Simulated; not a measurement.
# ZnSe under a change: uniaxial strain ε_zz = +3.00 %

Base system: ZnSe in the zinc blende structure (space group F-43m, No. 216; a = 5.633 Å). Axes: x, y, z lie along the cube axes.

It is then changed as follows: uniaxial strain ε_zz = +3.00 %, all other strain components held at zero, atoms relaxed at fixed cell.

Method: plane-wave PAW DFT at the PBEsol level (unnamed code 420 eV), spin-orbit coupling left out. k-mesh 10×10×10 (Γ-centred); smearing 0.05 eV (Fermi–Dirac).

The volume per atom grows by 0.67 Å³ to 23.02 Å³ and the shortest interatomic distance grows by 0.025 Å (2.439 Å → 2.464 Å). The energy increases by 5.4 meV/atom and the pressure (mean of the normal stresses, compression positive) goes from zero to -1.81 GPa. The band gap decreases by 0.16 eV (1.24 eV → 1.08 eV) and the gap character stays direct at Γ. The valence-band top at Γ (three highest levels, from the VBM) becomes 0.00, 0.00, -0.11 eV (base: 0.00, 0.00, 0.00 eV) and the valley order (the lowest conduction-band minima on the path, energy above the VBM, named in the base's zone) becomes Γ 1.08 eV; L along [111] 2.38 eV (base: Γ 1.24 eV; L along ⟨111⟩ 2.48 eV). The stress (xx, yy, zz, yz, xz, xy; compression positive) comes out as (-1.43, -1.43, -2.57, 0.00, 0.00, 0.00) GPa.

Cost of the whole job for the changed cell (relaxation, final SCF and bands): about 22 core-seconds (a rough figure).

No phonon test of stability was made. Labels are those of the standard path for the cell's own space group.
